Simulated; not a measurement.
A computed series for ZrB2: response to strain

Take ZrB$_{2}$ (space group P6/mmm, No. 191; a = 3.155 Å, c = 3.506 Å; relaxed with 0.1 eV smearing) as the base.

Strains are applied to the cell and any free atomic positions relax.

All numbers come from plane-wave PAW DFT at the PBEsol level (unnamed code 420 eV), without spin-orbit coupling.

Candidates:
(a) isotropic strain +1.50 %
(b) isotropic strain +2.50 %
(c) isotropic strain +0.50 %
(d) isotropic strain +2.00 %

Notes on the quantities. energy relative to the base: free energy F.

### Question
Order them by energy relative to the base, highest first.

### Answer
(b) isotropic strain +2.50 % (+41 meV/atom), (d) isotropic strain +2.00 % (+27 meV/atom), (a) isotropic strain +1.50 % (+15 meV/atom), (c) isotropic strain +0.50 % (+1.7 meV/atom)

Stability against distortions was not tested. The final runs are not spin-polarised.
